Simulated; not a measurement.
Start of a relaxation of (BeTe)6/(ZnSe)6 zinc blende (001) superlattice on BeTe -1.0%:

```
CELL_PARAMETERS angstrom
      3.96509     0.00000     0.00000
      0.00000     3.96509     0.00000
      0.00000     0.00000    34.62519
ATOMIC_POSITIONS crystal
  Be 0.00000 0.00000 0.00000
  Te 0.50000 0.00000 0.04118
  Be 0.50000 0.50000 0.08235
  Te 0.00000 0.50000 0.12353
  Be 0.00000 0.00000 0.16470
  Te 0.50000 0.00000 0.20588
  Be 0.50000 0.50000 0.24705
  Te 0.00000 0.50000 0.28823
  Be 0.00000 0.00000 0.32940
  Te 0.50000 0.00000 0.37058
  Be 0.50000 0.50000 0.41175
  Te 0.00000 0.50000 0.45293
  Zn 0.00000 0.00000 0.49460
  Se 0.50000 0.00000 0.53675
  Zn 0.50000 0.50000 0.57891
  Se 0.00000 0.50000 0.62107
  Zn 0.00000 0.00000 0.66323
  Se 0.50000 0.00000 0.70539
  Zn 0.50000 0.50000 0.74754
  Se 0.00000 0.50000 0.78970
  Zn 0.00000 0.00000 0.83186
  Se 0.50000 0.00000 0.87402
  Zn 0.50000 0.50000 0.91618
  Se 0.00000 0.50000 0.95833
```

The numbers are results of PBE (plane waves to 420 eV, PAW), not measurements. Scalar-relativistic, without spin–orbit coupling. Its k-point mesh 6×6×1, Fermi–Dirac width 0.01 eV.

Held fixed: cell quantities a, b, angles; free forces relaxed under 0.02 eV/Å.

Problem. What does it relax into, and how much energy is released?

Solution. The energy falls by 0.350 eV, and the end has space group Pmm2, which the start had and the run cannot lower.

```
CELL_PARAMETERS angstrom
      3.96509     0.00000     0.00000
      0.00000     3.96509     0.00000
      0.00000     0.00000    34.73421
ATOMIC_POSITIONS crystal
  Be 0.00000 0.00000 0.99715
  Te 0.50000 0.00000 0.03835
  Be 0.50000 0.50000 0.07931
  Te 0.00000 0.50000 0.12036
  Be 0.00000 0.00000 0.16140
  Te 0.50000 0.00000 0.20244
  Be 0.50000 0.50000 0.24349
  Te 0.00000 0.50000 0.28453
  Be 0.00000 0.00000 0.32558
  Te 0.50000 0.00000 0.36663
  Be 0.50000 0.50000 0.40782
  Te 0.00000 0.50000 0.44829
  Zn 0.00000 0.00000 0.49741
  Se 0.50000 0.00000 0.53966
  Zn 0.50000 0.50000 0.58203
  Se 0.00000 0.50000 0.62429
  Zn 0.00000 0.00000 0.66657
  Se 0.50000 0.00000 0.70884
  Zn 0.50000 0.50000 0.75111
  Se 0.00000 0.50000 0.79337
  Zn 0.00000 0.00000 0.83563
  Se 0.50000 0.00000 0.87790
  Zn 0.50000 0.50000 0.92013
  Se 0.00000 0.50000 0.96287
```
